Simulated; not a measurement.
CsCl-type AuZn (cubic form, which distorts at low temperature) was calculated with r²SCAN (plane waves, PAW).

Numerical settings: plane-wave cutoff 600 eV, 20×20×20 k mesh, Fermi–Dirac smearing of a width set by the program, scalar-relativistic PAW data made under PBE.

Cell (relaxed at this level):

```xyz
2
Lattice="3.1488 0.0000 0.0000 0.0000 3.1488 0.0000 0.0000 0.0000 3.1488" Properties=species:S:1:pos:R:3 pbc="T T T"
Zn     1.5744     1.5744     1.5744
Au     0.0000     0.0000     0.0000
```

What does this level give for the elastic constant C11, Voigt–Reuss–Hill shear modulus (Hill average), elastic constant C44, Voigt–Reuss–Hill bulk modulus and elastic constant C12?


- elastic constant C11 = 138 GPa
- Voigt–Reuss–Hill shear modulus (Hill average) = 18.5 GPa
- elastic constant C44 = 51.1 GPa
- Voigt–Reuss–Hill bulk modulus = 135 GPa
- elastic constant C12 = 133 GPa

Note: symmetry holds this phase in the static calculation, where it need not be a minimum.

Elastic constants are with the ions relaxed.

Spin–orbit coupling is not included; it can shift volumes and moduli of such heavy elements.

Static lattice: no zero-point or thermal effects.
